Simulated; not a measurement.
```cif
data_Al2Zr2
_chemical_formula_sum 'Zr2 Al2'
_space_group_name_H-M_alt 'P 1'
_space_group_IT_number 1
_cell_length_a 5.67093
_cell_length_b 5.67093
_cell_length_c 4.24478
_cell_angle_alpha 90.000
_cell_angle_beta 90.000
_cell_angle_gamma 145.725
loop_
_space_group_symop_operation_xyz
  'x, y, z'
loop_
_atom_site_label
_atom_site_type_symbol
_atom_site_fract_x
_atom_site_fract_y
_atom_site_fract_z
_atom_site_occupancy
Zr1 Zr 0.16041 0.83959 0.75000 1
Zr2 Zr 0.83959 0.16041 0.25000 1
Al1 Al 0.42843 0.57157 0.75000 1
Al2 Al 0.57157 0.42843 0.25000 1
```

ZrAl (Cmcm), PBEsol, DFPT electron-phonon coupling, linearised Boltzmann equation (plane waves, PAW, scalar-relativistic): the phonon-limited resistivity at 300 K along the axes of the conventional orthorhombic cell (the CIF lists the primitive cell) is 21.9 μΩ·cm (x, a), 58.2 μΩ·cm (y, b), 48.2 μΩ·cm (z, c). Third figures are kept for the arithmetic.

Bound the resistivity of a random, dense polycrystal without boundary scattering, and give the anisotropy.

Largest over smallest: 2.7. Upper bound, grains in series: (21.9 + 58.2 + 48.2)/3 = 43 μΩ·cm. Lower bound, grains side by side: 3/Σ(1/ρ) = 36 μΩ·cm. The best single-crystal direction lies 39 % under the lower bound.

A metal at this level (no band gap). Only scattering by harmonic phonons is included (no impurities, grain boundaries, electron-electron scattering or thermal expansion). Spin-orbit coupling is left out. Halving the electron mesh (28x28x20) moves the resistivity by up to 5 % at 300 K, the mean free path by up to 7 %. Smearing 0.20 eV; phonons on a 4x4x3 q mesh, which this run doesn't test.

Computed structure with no diffraction record at hand here (it may be known, metastable or hypothetical): ZrAl (Cmcm).
